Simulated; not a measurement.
**A computed series for CaF2: pressure series**

The reference is CaF₂ (space group Pnma, No. 62; a = 5.9038 Å, b = 3.5643 Å, c = 6.9522 Å; a cell from a computed database, its experimental status unchecked).

Cell and atoms are relaxed at each pressure.

Level of theory: PBEsol, no SOC.

```csv
pressure (GPa),band gap (eV)
-1,7.61
0,7.71
0.3,7.74
0.7,7.77
1.5,7.84
3,7.96
5,8.06
7.5,?
10,8.13
```

**Question.** Fit E_g = E₀ + αP + βP² to the rows shown and predict the withheld row.

**Answer.** Least squares on the printed values gives E₀ = 7.71 eV, α = 98.0 meV/GPa, β = -5.6 meV/GPa² (largest residual 0.01 eV); this predicts 8.13 eV, and the run gives 8.10 eV, 0.03 lower.

Load acts through the strain it causes; cell and atoms are relaxed under it. Stability against distortions was not tested. This is the cotunnite-type high-pressure phase of CaF₂; at ambient pressure the stable phase is cubic fluorite, which was not computed here.
